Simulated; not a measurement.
Si under a change: uniaxial strain ε_zz = +3.00 %

Take Si in the diamond structure (space group Fd-3m, No. 227; a = 5.4703 Å) as the base. Axes: x, y, z lie along the cube axes.

Now apply this change: uniaxial strain ε_zz = +3.00 %, all other strain components held at zero, atoms relaxed at fixed cell.

Calculations: PBE, PAW, 420 eV (no SOC). Γ-centred 10×10×10 mesh, Fermi–Dirac width 0.05 eV.

- Space group = I4_1/amd (No. 141) (base Fd-3m (No. 227))
- Shortest interatomic distance = 2.393 Å (base 2.369 Å)
- Energy relative to the base (free energy F) = +8.6 meV/atom
- Band gap = 0.51 eV (base 0.61 eV)
- Gap character = indirect, Γ → Γ–X (80 % along)
- Smallest direct gap = 2.34 eV (base 2.55 eV)
- Electron mass = 0.98 mₑ along k, 0.20 mₑ across (off the special points) (base 0.94 mₑ along k, 0.20 mₑ across (off the special points))
- Valence-band top at Γ (three highest levels, from the VBM) = 0.00, 0.00, -0.21 eV (base 0.00, 0.00, 0.00 eV)
- Valley order (the lowest conduction-band minima on the path, energy above the VBM, named in the base's zone) = a point along [100], about 0.9 Å⁻¹ from Γ 0.51 eV; a point along [001], about 1.0 Å⁻¹ from Γ 0.76 eV; L along [1-11] 1.26 eV (base a point along ⟨100⟩, about 1.0 Å⁻¹ from Γ 0.61 eV; L along ⟨111⟩ 1.46 eV)
- Stress (xx, yy, zz, yz, xz, xy; compression positive) = (-1.50, -1.50, -4.45, 0.00, 0.00, 0.00) GPa

Cost of the whole job for the changed cell (relaxation, final SCF and bands): around 10 core-seconds (rough).

Effective masses come from finite differences of ±0.01 Å⁻¹. Along k means along the line from Γ to the band edge. No phonon test of stability was made. k-point labels follow each cell's own Brillouin zone.
